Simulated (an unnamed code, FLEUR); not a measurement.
A FLEUR input for a self-consistent single point of Te2Mo (P-6m2, 3 atoms in the cell) (DFT, LDA (Vosko-Wilk-Nusair), all-electron FLAPW (FLEUR), scalar-relativistic valence):

Input of the input generator:

```
Te2Mo FLAPW
&input film=f /
3.5171515110 0.0000001314 0.0000000000
-1.7585758693 3.0459424918 0.0000000000
0.0000000000 0.0000000000 17.3120190000
1.8897261246
1.0 1.0 1.0

3
52 0.3333331111 0.6666668889 0.8978600000
52 0.3333331111 0.6666668889 0.1021400000
42 -0.0000002222 0.0000002222 0.0000000000

&comp jspins=1 /
&exco xctyp='vwn' /
&kpt div1=6 div2=6 div3=1 gamma=t /
&end /
```

```xml
<?xml version="1.0" encoding="UTF-8" standalone="no"?>
<fleurInput fleurInputVersion="0.39">
   <comment>
      Te2Mo FLAPW                                                                                         
   </comment>
   <calculationSetup>
      <cutoffs Kmax="4.5" Gmax="22.5" GmaxXC="22.5" numbands="0"/>
      <scfLoop itmax="80" minDistance="0.00001" maxIterBroyd="40" imix="Anderson" alpha="0.05" precondParam="0.0" spinf="2.0"/>
      <coreElectrons ctail="T" frcor="F" kcrel="0" coretail_lmax="0"/>
      <xcFunctional name="vwn" relativisticCorrections="F"/>
      <magnetism jspins="1"/>
      <soc l_soc="F" theta="0.0" phi="0.0" spav="F"/>
      <expertModes spex="0" secvar="F"/>
      <geometryOptimization l_f="T" forcealpha="1.0" forcemix="BFGS" epsdisp="0.00001" epsforce="0.00001"/>
      <ldaU l_linMix="F" mixParam="0.05" spinf="1.0"/>
   </calculationSetup>
   <cell>
      <bzIntegration valenceElectrons="58.0" mode="hist" fermiSmearingEnergy="0.0001">
         <kPointListSelection listName="default-1"/>
         <!-- k-points included here -->
         <xi:include xmlns:xi="http://www.w3.org/2001/XInclude" href="kpts.xml"> </xi:include>
      </bzIntegration>
      <!-- symmetry operations included here -->
      <xi:include xmlns:xi="http://www.w3.org/2001/XInclude" href="sym.xml"> </xi:include>
      <bulkLattice scale="1.0">
         <bravaisMatrix>
            <row-1>    6.6464530945130633     0.0000002483100128     0.0000000000000000</row-1>
            <row-2>   -3.3232267623073648     5.7559971007836808     0.0000000000000000</row-2>
            <row-3>    0.0000000000000000     0.0000000000000000    32.7149745738715652</row-3>
         </bravaisMatrix>
      </bulkLattice>
   </cell>
   <atomSpecies>
      <species name="Tellurium (Te)" element="Te" atomicNumber="52">
         <mtSphere radius="2.23" gridPoints="737" logIncrement="0.017"/>
         <atomicCutoffs lmax="9" lnonsphr="7"/>
         <electronConfig flipSpins="F">
            <coreConfig>(1s1/2) (2s1/2) (2p1/2) (2p3/2) (3s1/2) (3p1/2) (3p3/2) (4s1/2) (3d3/2) (3d5/2)</coreConfig>
            <valenceConfig>(4p1/2) (4p3/2) (5s1/2) (4d3/2) (4d5/2) (5p1/2) (5p3/2)</valenceConfig>
            <stateOccupation state="(5p1/2)" spinUp="0.6666666666667" spinDown="0.6666666666667"/>
            <stateOccupation state="(5p3/2)" spinUp="1.3333333333333" spinDown="1.3333333333333"/>
         </electronConfig>
         <energyParameters s="5" p="5" d="5" f="4"/>
         <lo type="SCLO" l="1" n="4" eDeriv="0"/>
         <lo type="SCLO" l="1" n="4" eDeriv="1"/>
         <lo type="SCLO" l="2" n="4" eDeriv="0"/>
         <lo type="SCLO" l="2" n="4" eDeriv="1"/>
         <lo type="SCLO" l="0" n="5" eDeriv="2"/>
         <lo type="SCLO" l="3" n="4" eDeriv="2"/>
      </species>
      <species name="Molybdenum (Mo)" element="Mo" atomicNumber="42">
         <mtSphere radius="2.48" gridPoints="819" logIncrement="0.016"/>
         <atomicCutoffs lmax="9" lnonsphr="7"/>
         <electronConfig flipSpins="F">
            <coreConfig>(1s1/2) (2s1/2) (2p1/2) (2p3/2) (3s1/2) (3p1/2) (3p3/2) (3d3/2) (3d5/2)</coreConfig>
            <valenceConfig>(4s1/2) (4p1/2) (4p3/2) (5s1/2) (4d3/2) (4d5/2)</valenceConfig>
            <stateOccupation state="(5s1/2)" spinUp="0.5" spinDown="0.5"/>
            <stateOccupation state="(4d3/2)" spinUp="1.0" spinDown="1.0"/>
            <stateOccupation state="(4d5/2)" spinUp="1.5" spinDown="1.5"/>
         </electronConfig>
         <energyParameters s="5" p="5" d="4" f="4"/>
         <lo type="SCLO" l="0" n="4" eDeriv="0"/>
         <lo type="SCLO" l="1" n="4" eDeriv="0"/>
         <lo type="SCLO" l="1" n="4" eDeriv="1"/>
         <lo type="SCLO" l="2" n="4" eDeriv="2"/>
         <lo type="SCLO" l="3" n="4" eDeriv="2"/>
      </species>
   </atomSpecies>
   <atomGroups>
      <atomGroup species="Tellurium (Te)">
         <relPos label="                   1">1.000/3.000 -1.000/3.000 -.1021400000</relPos>
         <relPos label="                   2">1.000/3.000 -1.000/3.000 .1021400000</relPos>
         <force calculate="T" relaxXYZ="TTT"/>
      </atomGroup>
      <atomGroup species="Molybdenum (Mo)">
         <relPos label="                   3">.0000000000 .0000000000 .0000000000</relPos>
         <force calculate="T" relaxXYZ="TTT"/>
      </atomGroup>
   </atomGroups>
   <output dos="F" band="F" slice="F">
      <checks vchk="F" cdinf="F"/>
      <bandDOS minEnergy="-.5*Htr" maxEnergy="0.5*Htr" sigma="0.015" storeEVData="T"/>
      <vacuumDOS vacdos="F" integ="F" star="F" nstars="0" locx1="0.0" locy1="0.0" locx2="0.0" locy2="0.0" nstm="0" tworkf="0.0"/>
      <unfoldingBand unfoldBand="F" supercellX="1" supercellY="1" supercellZ="1"/>
      <plotting iplot="0" polar="F">
         <plot TwoD="T" vec1="  1.0  0.0  0.0" vec2="  0.0  1.0  0.0" vec3="  0.0  0.0  1.0" zero="  0.0  0.0  0.0" file="plot"/>
      </plotting>
      <chargeDensitySlicing numkpt="0" minEigenval="0.0" maxEigenval="0.0" nnne="0" pallst="F"/>
      <specialOutput eonly="F"/>
      <magneticCircularDichroism mcd="F" energyLo="-10.0" energyUp="0.0"/>
   </output>
  <!-- We include the file relax.xml here to enable relaxations (see documentation) -->
  <xi:include xmlns:xi="http://www.w3.org/2001/XInclude" href="relax.xml"> <xi:fallback/> </xi:include>
</fleurInput>
```

### Question
Give the unnamed-code input for the same structure, mesh, smearing and functional.

### Answer
One input that does it (others would too):

Unnamed-code input:
```yaml
crystal:
  lattice:
    - [3.51715100, 0.00000000, 0.00000000]
    - [-1.75857600, 3.04594300, 0.00000000]
    - [0.00000000, 0.00000000, 17.31201900]
  atoms:
    - { symbol: Te, position: [0.33333300, 0.66666700, 0.89786000] }
    - { symbol: Te, position: [0.33333300, 0.66666700, 0.10214000] }
    - { symbol: Mo, position: [0.00000000, 0.00000000, 0.00000000] }
basis:
  ecutwfc: 30.9 Ry
kpoints:
  mp_grid: { grid: [6, 6, 1] }
hamiltonian:
  xc: lda
  pseudopotentials: { paw: { folder: ./paw }, kind: paw }
scf:
  occupations: { method: fixed }
output:
  forces: true
  eigenvalues: true
  stress: true
```

This MoTe₂ sheet has a gap, so fixed occupations can stand in for FLEUR's narrow smearing of 0.0001 Htr; a metal would need a smearing here. Basis settings and potentials, where a program has them, do not carry over. This input uses DFT, LDA (PW92), plane waves, PAW files made with PBE. LDA parametrisations can differ slightly between programs.

The starting cell comes from a database of computed structures (which also holds hypothetical and non-ambient phases and stackings), without a prior relaxation at this level. Its lattice was rescaled by a random factor within 2.5 % of one.
